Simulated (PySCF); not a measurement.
PySCF 2.14.0, PBE0/def2-svpd: Al(F)2(SH) ([F][Al]([F])[SH]), 5 atoms. The geometry is a generated start, not checked to be a minimum at this level.

```
Item                                           Value
-------------------------------  -------------------
task                             energy and gradient
method                                          pbe0
basis                                      def2-svpd
mol.max_memory                               7000 MB
mf.init_guess                        minao (default)
mf.DIIS                              CDIIS (default)
mf.diis_space                            8 (default)
mf.conv_tol                          1e-09 (default)
mf.grids.level                           3 (default)
basis functions (reference run)                  105
grid points (reference run)                    76392
```

```xyz
5

Al    -0.5318     0.1510    -0.2362
F     -2.0417    -0.1814    -0.7872
F     -0.0772     1.7349    -0.2261
S      0.8848    -1.3318     0.4801
H      1.7659    -0.3728     0.7694
```
Charge 0, spin multiplicity 1.

The reference run uses exact four-centre integrals. Single runs; times are not shown.

Settings tried, all else as in the reference:
- density fitting, auxbasis = def2-universal-jfit
- density fitting of J alone, exact K
- density fitting
- density fitting, auxbasis = autoaux

Task: Sort the settings: which keep to the reference within 1.0 meV/atom in energy, 10 meV/Å in forces (largest component), and which don't?

Result: Within it: density fitting, auxbasis = autoaux; density fitting; density fitting of J alone, exact K. Outside: density fitting, auxbasis = def2-universal-jfit.

```json
[
 {"setting": "density fitting, auxbasis = autoaux", "energy against the reference": "+0.075 meV/atom", "difference in forces (largest component)": "0.81 meV/Å"},
 {"setting": "density fitting", "energy against the reference": "−0.024 meV/atom", "difference in forces (largest component)": "1.4 meV/Å"},
 {"setting": "density fitting of J alone, exact K", "energy against the reference": "−0.42 meV/atom", "difference in forces (largest component)": "1.6 meV/Å"},
 {"setting": "density fitting, auxbasis = def2-universal-jfit", "energy against the reference": "+4600 meV/atom", "difference in forces (largest component)": "1300 meV/Å"}
]
```

Total energies are compared; such shifts often cancel in part in energy differences. def2-universal-jfit is made for Coulomb alone and misses functions that exchange needs. Also tried and not ranked: density fitting, auxbasis = def2-universal-jkfit (same energy as a listed run); COSX exchange (sgx_fit, pjs) with fitted J, mf.with_df.grids_level_i = 1, mf.with_df.grids_level_f = 1 (gradient came out as NaN); COSX exchange (sgx_fit, pjs) with fitted J, mf.with_df.grids_level_i = 1, mf.with_df.grids_level_f = 2 (default) (gradient came out as NaN); COSX exchange (sgx_fit, pjs) with fitted J, mf.with_df.grids_level_i = 1, mf.with_df.grids_level_f = 3 (gradient came out as NaN); COSX exchange (sgx_fit, pjs) with fitted J, mf.with_df.grids_level_i = 1, mf.with_df.grids_level_f = 4 (gradient came out as NaN). The tolerance is a choice made for this comparison.
